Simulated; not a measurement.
A computed series for NbCo2: response to strain

Start from NbCo$_{2}$ in the cubic Laves (MgCu2 type) structure (space group Fd-3m, No. 227; non-magnetic).

```
CELL_PARAMETERS angstrom
      0.00000     3.32306     3.32306
      3.32306     0.00000     3.32306
      3.32306     3.32306     0.00000
ATOMIC_POSITIONS crystal
  Nb 0.50000 0.50000 0.50000
  Nb 0.75000 0.75000 0.75000
  Co 0.12500 0.12500 0.12500
  Co 0.62500 0.12500 0.12500
  Co 0.12500 0.12500 0.62500
  Co 0.12500 0.62500 0.12500
```

Cartesian axes are those of the cell as printed.

Strains are applied to the cell and any free atomic positions relax.

Computed with DFT with PBEsol, PAW potentials and a 420 eV plane-wave cutoff, without spin-orbit coupling.

Notes on the quantities. energy relative to the base: free energy F.

```
change                          volume per atom  energy relative to the base   pressure         space group
------------------------------  ---------------  ---------------------------  ---------  ------------------
base                                   12.23 Å³                   0 meV/atom    0.0 GPa     Fd-3m (No. 227)
isotropic strain +1.51 %               12.79 Å³                 +19 meV/atom  -10.6 GPa     Fd-3m (No. 227)
isotropic strain +1.71 %               12.87 Å³                 +25 meV/atom  -11.8 GPa     Fd-3m (No. 227)
uniaxial strain ε_yy = +3.35 %         12.64 Å³                 +16 meV/atom   -7.8 GPa  I4_1/amd (No. 141)
tensor shear ε_xz = +1.34 %            12.23 Å³                +4.1 meV/atom    0.2 GPa       Imma (No. 74)
```

Without a gap, meshes like the base's 12×12×12 leave anisotropic stresses uncertain by several tenths of a GPa, and small strain energies with them. Stability against distortions was not tested. Starting moments died away, wholly or in part, for the base; another magnetic solution may exist. All final runs are without spin polarisation.
